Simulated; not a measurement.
A 120-atom cell of In on the Ga site in beta Ga2O3, charge 0, off equilibrium (a step of a relaxation). These are PBE, PAW (plane waves to 420 eV) values and carry that method's errors. 2×2×2 shifted k-points, no spin polarisation. The relaxation began from host sites, with small random moves. Other starts of this defect can end lower.

```
120
Lattice="12.455 0.000 0.002 0.000 9.250 0.000 -2.785 0.000 11.420" Properties=species:S:1:pos:R:3 pbc="T T T"
In    -0.087    -0.008     4.516
Ga     1.570     1.531     1.784
Ga     3.318     0.009     3.918
Ga     4.840     1.540     1.181
Ga     6.247     1.548     4.543
Ga     7.782    -0.004     1.781
Ga     9.472     1.562     3.926
Ga    11.037     0.004     1.169
O     -1.085     1.695     4.173
O      1.915    -0.007     0.594
O      1.470    -0.012     3.146
O      3.476     1.562     2.481
O      2.949     1.542     5.092
O      5.840     0.001     1.472
O      5.248     0.011     4.243
O      8.122     1.541     0.614
O      7.604     1.550     3.218
O      9.682    -0.002     2.480
O      9.212    -0.006     5.081
O     12.070     1.533     1.453
Ga    -1.395     0.001    10.243
Ga     0.169     1.537     7.535
Ga     1.909    -0.009     9.650
Ga     3.428     1.545     6.887
Ga     4.849     1.536    10.243
Ga     6.371     0.000     7.498
Ga     8.136     1.545     9.618
Ga     9.656    -0.011     6.884
O     -2.373     1.551     9.944
O      0.584    -0.002     6.434
O     -0.011     0.009     8.970
O      2.081     1.560     8.226
O      1.564     1.545    10.808
O      4.424     0.003     7.190
O      3.850    -0.005     9.964
O      6.719     1.544     6.341
O      6.220     1.544     8.941
O      8.298     0.002     8.196
O      7.801     0.003    10.788
O     10.672     1.528     7.160
Ga     0.013     3.113     4.542
Ga     1.540     4.625     1.826
Ga     3.310     3.082     3.923
Ga     4.817     4.618     1.167
Ga     6.247     4.626     4.544
Ga     7.765     3.083     1.774
Ga     9.494     4.620     3.918
Ga    11.067     3.085     1.193
O     -1.015     4.621     4.259
O      1.888     3.089     0.631
O      1.380     3.094     3.232
O      3.461     4.627     2.487
O      2.955     4.628     5.093
O      5.831     3.086     1.452
O      5.250     3.087     4.250
O      8.123     4.620     0.606
O      7.591     4.620     3.207
O      9.665     3.108     2.466
O      9.109     3.097     5.106
O     12.055     4.636     1.479
Ga    -1.377     3.088    10.260
Ga     0.161     4.621     7.492
Ga     1.922     3.081     9.631
Ga     3.437     4.628     6.886
Ga     4.854     4.623    10.239
Ga     6.371     3.085     7.507
Ga     8.141     4.628     9.627
Ga     9.660     3.076     6.881
O     -2.369     4.629     9.959
O      0.504     3.072     6.330
O     -0.017     3.080     8.936
O      2.066     4.620     8.201
O      1.548     4.623    10.792
O      4.430     3.084     7.184
O      3.857     3.083     9.959
O      6.707     4.628     6.345
O      6.227     4.624     8.941
O      8.305     3.082     8.203
O      7.808     3.085    10.810
O     10.668     4.613     7.170
Ga     0.026     6.118     4.538
Ga     1.572     7.717     1.793
Ga     3.317     6.164     3.921
Ga     4.868     7.700     1.166
Ga     6.236     7.713     4.537
Ga     7.768     6.159     1.773
Ga     9.467     7.667     3.930
Ga    11.051     6.181     1.191
O     -1.083     7.534     4.193
O      1.881     6.168     0.627
O      1.388     6.168     3.224
O      3.494     7.675     2.462
O      2.975     7.713     5.079
O      5.836     6.146     1.454
O      5.251     6.165     4.244
O      8.119     7.704     0.614
O      7.596     7.704     3.218
O      9.662     6.145     2.477
O      9.101     6.136     5.106
O     12.064     7.726     1.465
Ga    -1.370     6.170    10.246
Ga     0.172     7.704     7.523
Ga     1.921     6.165     9.626
Ga     3.413     7.715     6.887
Ga     4.854     7.706    10.240
Ga     6.370     6.172     7.504
Ga     8.135     7.708     9.622
Ga     9.668     6.159     6.878
O     -2.377     7.704     9.949
O      0.512     6.162     6.327
O     -0.013     6.166     8.928
O      2.075     7.693     8.233
O      1.552     7.696    10.810
O      4.426     6.176     7.182
O      3.858     6.162     9.956
O      6.712     7.710     6.333
O      6.223     7.708     8.932
O      8.304     6.164     8.197
O      7.807     6.168    10.806
O     10.677     7.705     7.162
```

Question: Which atoms (counted from 1) feel the largest forces, and how much energy is released by the end of this relaxation?

Answer: 
```csv
atom,Fx,Fy,Fz,size (eV/Å)
In1,0.57,-0.02,0.07,0.58
Ga82,0.05,-0.12,-0.42,0.44
```
Relaxation lowers the energy by 0.11 eV.
